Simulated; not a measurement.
The parent structure is CdS in the wurtzite structure (space group P6_3mc, No. 186; a = 4.1636 Å, c = 6.7672 Å). Axes: x lies along a and z along c of the hexagonal cell.

Method: r2SCAN (PAW, scalar-relativistic without spin-orbit coupling).

Before the change:

| Item | Result |
|---|---|
| Electron mass | 0.15 mₑ along c, 0.16 mₑ across (at Γ) |

Modification: a pure shear with ε_yz = ε_zy = 0.0014, atoms relaxed at fixed cell.

Question: What happens to the electron mass?

Answer: The electron mass goes from 0.15 mₑ along c, 0.16 mₑ across (at Γ) to 0.15 mₑ along c, 0.16 mₑ across (at Γ).

Question: What happens to the energy relative to the base?

Answer: The energy hardly moves.

Question: Estimate the effect on the stress.

Answer: The stress (xx, yy, zz, yz, xz, xy; compression positive) comes out as (0.00, 0.00, 0.00, -0.05, 0.00, 0.00) GPa.

The levels and masses belong to the bands next to the band gap. The parent cell is relaxed to near-zero stress; only the changed cell carries an imposed strain. Masses are band curvatures over ±0.01 Å⁻¹ around the edge. Whether these cells are dynamically stable was not tested.
